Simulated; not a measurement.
SiC (zinc blende, 3C), cut as [110] wire, round, centred on channel, 1.06 nm across, its surface only partly passivated with hydrogen (14 H to 26 Si and C atoms per period), so that levels of unsaturated surface atoms set the gap, which isn't that of a fully passivated wire; geometry relaxed with PBE. The relaxation kept the symmetry of its start, so a lower minimum of less symmetry isn't excluded. The period along the axis is held at the bulk value. With PBE run with an electronic-structure code the gap on the k-mesh of the run is 1.60 eV. k-points: Γ-centred 1×1×8 mesh; occupations: Fermi-Dirac, 0.020 eV; spin polarisation not allowed. Scalar-relativistic, no spin-orbit coupling.

What gap does the program with HSE06 give on the same geometry and mesh?

2.53 eV, wider by 0.93 eV.
